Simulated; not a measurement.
The parent structure is Nb in the bcc (W type) structure (space group Im-3m, No. 229; relaxed with 0.1 eV smearing).

```yaml
crystal:
  lattice:
    - [-1.65223, 1.65223, 1.65223]
    - [1.65223, -1.65223, 1.65223]
    - [1.65223, 1.65223, -1.65223]
  atoms:
    - { symbol: Nb, position: [0.00000, 0.00000, 0.00000] }
```

Cartesian axes are those of the cell as printed.

Method: r2SCAN (PAW, no spin-orbit coupling).

For the base:

| Item | Result |
|---|---|
| Pressure | 0.0 GPa |

It is then changed as follows: biaxial strain −1.67 %, plane normal [111], relaxed out of plane (Cartesian); in-plane vectors clamped, the third vector and the atoms free.

Question: What does the calculation give for the energy relative to the base and pressure after the change?

Answer: The energy goes up by 2.5 meV/atom; the pressure (mean of the normal stresses, compression positive) goes from zero to 0.9 GPa.

No phonon test of stability was made. The final runs are not spin-polarised.
